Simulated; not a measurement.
Consider Bi2Se3 in the Bi2Te3 type structure (space group R-3m, No. 166; a = 4.1443 Å, c = 28.4480 Å (hexagonal axes)). Axes: x lies along a and z along c of the hexagonal cell.

(Cell as relaxed with PBE-D3(BJ).)

Levels (PAW): PBE-D3(BJ) (420 eV, no SOC); r2SCAN+rVV10 (500 eV, no spin-orbit coupling).

Each level relaxes its own structure.

```tsv
base	PBE-D3(BJ)	r2SCAN+rVV10
volume per atom	28.21 Å³	29.02 Å³
lattice parameter a	4.144 Å	4.145 Å
band gap	0.16 eV	0.60 eV
```

The change: uniaxial strain ε_zz = +2.75 %, all other strain components held at zero, atoms relaxed at fixed cell.

```json
[
 {"quantity": "band gap", "PBE-D3(BJ)": "0.31 eV", "r2SCAN+rVV10": "?"},
 {"quantity": "largest internal atomic displacement", "PBE-D3(BJ)": "0.070 Å", "r2SCAN+rVV10": "?"},
 {"quantity": "hole mass", "PBE-D3(BJ)": "0.19 mₑ (at Γ)", "r2SCAN+rVV10": "?"},
 {"quantity": "electron mass", "PBE-D3(BJ)": "0.20 mₑ along z, 0.097 mₑ across (at Γ)", "r2SCAN+rVV10": "?"},
 {"quantity": "pressure (mean of the normal stresses, compression positive)", "PBE-D3(BJ)": "-6.8 kbar", "r2SCAN+rVV10": "?"}
]
```

Task: Given the PBE-D3(BJ) results, estimate those of r2SCAN+rVV10.

Result: 
- band gap, r2SCAN+rVV10: 0.77 eV
- largest internal atomic displacement, r2SCAN+rVV10: 0.076 Å
- hole mass, r2SCAN+rVV10: 0.48 mₑ (at Γ)
- electron mass, r2SCAN+rVV10: 0.67 mₑ along z, 0.11 mₑ across (at Γ)
- pressure (mean of the normal stresses, compression positive), r2SCAN+rVV10: -5.3 kbar

PBE-D3(BJ)'s band gap lies 0.46 eV below r2SCAN+rVV10's; PBE-D3(BJ)'s largest internal atomic displacement lies 0.006 Å below r2SCAN+rVV10's; PBE-D3(BJ)'s pressure lies 1.5 kbar below r2SCAN+rVV10's. Neither level is exact; r2SCAN+rVV10 is the comparison here, not a measurement.

Spin-orbit coupling, missing from both levels here, inverts the band edges of Bi2Se3 at Γ, so these gaps and masses, and how they change with strain, compare scalar-relativistic runs and don't describe the real material. Masses are band curvatures over ±0.01 Å⁻¹ around the edge. No phonon test of stability was made.
